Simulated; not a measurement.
The parent structure is CsSnI₃ in the cubic perovskite structure (space group Pm-3m, No. 221).

```
CELL_PARAMETERS angstrom
      6.27131     0.00000     0.00000
      0.00000     6.27131     0.00000
      0.00000     0.00000     6.27131
ATOMIC_POSITIONS crystal
  Cs 0.00000 0.00000 0.00000
  Sn 0.50000 0.50000 0.50000
  I  0.50000 0.00000 0.50000
  I  0.00000 0.50000 0.50000
  I  0.50000 0.50000 0.00000
```

Cartesian axes are those of the cell as printed.

Computed with PBE/PAW, no spin-orbit coupling.

Strains are applied to the cell and any free atomic positions relax.

One change was made to it. Results:

```tsv
quantity	base	after
energy relative to the base (free energy F)	0 meV/atom	+2.6 meV/atom
pressure (mean of the normal stresses, compression positive)	0.11 GPa	0.42 GPa
```

### Question
Name the change that was made.
A) uniaxial strain ε_zz = −1.20 %
B) uniaxial strain ε_zz = −2.40 %
C) uniaxial strain ε_zz = −1.80 %
D) uniaxial strain ε_zz = −0.60 %
E) uniaxial strain ε_zz = −3.00 %

### Answer
C, uniaxial strain ε_zz = −1.80 %. For comparison, the energy relative to the base in the other runs: uniaxial strain ε_zz = −1.20 % gives +1.3 meV/atom; uniaxial strain ε_zz = −0.60 % gives +0.4 meV/atom; uniaxial strain ε_zz = −3.00 % gives +6.8 meV/atom; uniaxial strain ε_zz = −2.40 % gives +4.4 meV/atom.

No phonon test of stability was made. Many cubic perovskites are stable only at high temperature; tilts and polar distortions were not tested.
